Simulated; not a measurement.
Results of Hartree–Fock (PAW) for antifluorite Na2O.

Numerical settings: plane-wave cutoff 460 eV, 8×8×8 k mesh, Fermi–Dirac smearing 0.01 eV, scalar-relativistic PAW data made under PBE.

The volume scan:

```json
[
 {"V (Å³/atom)": "13.010", "E − E_lowest (meV/atom)": "7.89"},
 {"V (Å³/atom)": "13.353", "E − E_lowest (meV/atom)": "2.18"},
 {"V (Å³/atom)": "13.695", "E − E_lowest (meV/atom)": "0.00"},
 {"V (Å³/atom)": "14.105", "E − E_lowest (meV/atom)": "1.41"},
 {"V (Å³/atom)": "14.380", "E − E_lowest (meV/atom)": "4.52"}
]
```

Problem. What bulk modulus B0 and pressure derivative B′ does a third-order Birch–Murnaghan fit give?

Solution. V0 = 13.759 Å³/atom, B0 = 56.6 GPa, B′ = 4.2 (fit to the energies at full precision).

Measured, for comparison: equilibrium volume per atom 14.25 Å³/atom (room temperature, not corrected to a static lattice; as tabulated in Shukla et al. (1998), arXiv:cond-mat/9803380). Computed (rounded) less measured: equilibrium volume per atom -3.4 %.

The program is a first-principles code.
